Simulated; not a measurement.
**Effect of biaxial strain +4.00 %, plane normal [001] on Ga₂S₃**

The parent structure is Ga2S3 (space group P-3m1, No. 164; a = 3.537 Å, c = 9.226 Å). Axes: x lies along a and z along c of the hexagonal cell.

Modification: tensile biaxial strain of 4.00 % in the plane normal to [001], as in epitaxy on a mismatched substrate; the out-of-plane cell vector and the atoms relax.

Method: r2SCAN (plane waves to 500 eV, PAW, without spin-orbit coupling). Settings: 11×11×4 k-points, 0.05 eV Fermi–Dirac smearing.

| quantity | base | changed | shift |
|---|---|---|---|
| volume per atom | 19.99 Å³ | 21.12 Å³ | +1.12 Å³ |
| space group | P-3m1 (No. 164) | P-3m1 (No. 164) | – |
| shortest interatomic distance | 2.334 Å | 2.379 Å | +0.045 Å |
| pressure | 0.00 GPa | -4.54 GPa | -4.54 GPa |
| band gap | 0.71 eV | 0.44 eV | -0.27 eV |
| gap character | indirect, K–Γ (53 % along) → M | indirect, Γ → M | – |
| smallest direct gap | 1.09 eV | 1.02 eV | -0.07 eV |
| width of the top valence band | 0.97 eV | 0.95 eV | -0.02 eV |
| electron mass (principal values) | 0.15, 0.40, 0.87 mₑ | 0.16, 0.41, 0.81 mₑ | – |
| valence-band top at Γ (three highest levels, from the VBM) | – | 0.00, -0.60, -0.60 eV | – |
| out-of-plane strain | – | -2.35 % | – |
| ratio −ε⊥/ε∥ | – | 0.59 | – |
| mean in-plane stress (compression positive) | – | -6.8 GPa | – |

Final structure (turned so that z lies along the plane normal):

```xyz
5
Lattice="3.6786 0.0000 0.0000 1.8393 3.1858 0.0000 0.0000 0.0000 9.0094" Properties=species:S:1:pos:R:3 pbc="T T T"
Ga     1.8393     1.0619     1.6928
Ga     3.6786     2.1239     7.3166
S      0.0000     0.0000     0.0000
S      1.8393     1.0619     6.2455
S      3.6786     2.1239     2.7639
```

Effective masses come from finite differences of ±0.01 Å⁻¹. One number stands for values within 4 % of each other. No symmetry-breaking start was tried, so stability is untested. Ga2S3 in this structure type is a model phase that may not exist.

The program is a code for electronic structure.
